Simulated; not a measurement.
## What isotropic strain −0.74 % does to Mg2Sn

Base system: Mg2Sn (space group Fm-3m, No. 225; a = 6.818 Å; relaxed with 0.1 eV smearing).

It is then changed as follows: an isotropic linear strain of −0.74 %, atoms relaxed at fixed cell.

Calculations: PBE (PAW, no spin-orbit coupling). k-mesh 15×15×15 (Γ-centred); smearing 0.1 eV (Fermi–Dirac).

```json
[
 {"quantity": "space group", "base": "Fm-3m (No. 225)", "changed": "Fm-3m (No. 225)", "shift": "–"},
 {"quantity": "shortest interatomic distance", "base": "5.579 bohr", "changed": "5.537 bohr", "shift": "-0.0413 bohr"},
 {"quantity": "energy relative to the base (free energy F)", "base": "0 meV/atom", "changed": "+1.7 meV/atom", "shift": "+1.7 meV/atom"},
 {"quantity": "pressure", "base": "0.0 GPa", "changed": "0.9 GPa", "shift": "+0.9 GPa"},
 {"quantity": "band gap", "base": "zero", "changed": "zero", "shift": "–"}
]
```

No phonon test of stability was made.
